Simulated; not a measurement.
**A computed series for CdI2: thickness series**

Take CdI$_{2}$ in the CdI2 type structure (space group P-3m1, No. 164; layered, stacked along the Cartesian z axis) as the base.

```
CdI2
1.0
    4.24228     0.00000     0.00000
   -2.12114     3.67393     0.00000
    0.00000     0.00000     6.82527
Cd I
1 2
Direct
  0.00000   0.00000   0.00000
  0.33333   0.66667   0.25350
  0.66667   0.33333   0.74650
```

Free-standing slabs (3 atom(s) a layer) normal to the stacking axis with 15 Å of vacuum; in-plane cell relaxed.

Levels (PAW, earlier PAW set): PBE-D3(BJ) (420 eV, no spin-orbit coupling); PBEsol-D3(BJ) (420 eV, no spin-orbit coupling).

The base cell above is that of PBE-D3(BJ); each level relaxes its own structures.

```tsv
case	thickness between the outermost nuclei, PBE-D3(BJ)	thickness between the outermost nuclei, PBEsol-D3(BJ)
1 layer	3.48 Å	[?]
2 layers	10.32 Å	[?]
3 layers	17.15 Å	16.58 Å
4 layers	23.96 Å	23.13 Å
```

Question: What belongs in the blanks?

Answer: 
- 1 layer, thickness between the outermost nuclei, PBEsol-D3(BJ): 3.45 Å
- 2 layers, thickness between the outermost nuclei, PBEsol-D3(BJ): 10.01 Å

PBE-D3(BJ) lies above PBEsol-D3(BJ) in every row, by 0.03 Å to 0.84 Å. They put the cases in the same order.

Stability against distortions was not tested.
